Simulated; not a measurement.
Start from CdO in the rock salt structure (space group Fm-3m, No. 225; a = 4.690 Å).

Modification: a hydrostatic pressure of 18 GPa.

Levels (PAW): PBEsol (420 eV, spin-orbit coupling left out); r2SCAN (500 eV, no SOC).

The geometry is relaxed with PBEsol.

* **PBEsol band gap**: zero
* **PBEsol gap character**: absent
* **PBEsol pressure**: 18.0 GPa

With r2SCAN at the same geometry, the band gap becomes 0.33 eV (PBEsol: zero); the gap character changes from absent to indirect, L → Γ; the electron mass amounts to 0.18 mₑ (at Γ); the pressure goes up by 2.7 GPa (18.0 GPa → 20.7 GPa).

Single points use the geometry relaxed with PBEsol. Their cutoffs differ, which shifts pressures a little. A case with no gap was solved on a k-mesh chosen for an insulator, which is coarse for it. Load acts through the strain it causes; cell and atoms are relaxed under it. Masses are band curvatures over ±0.01 Å⁻¹ around the edge. No phonon test of stability was made. No other phases were tried under pressure. All final runs are without spin polarisation. A zero or small gap of CdO can be the functional's error rather than a property of the material.
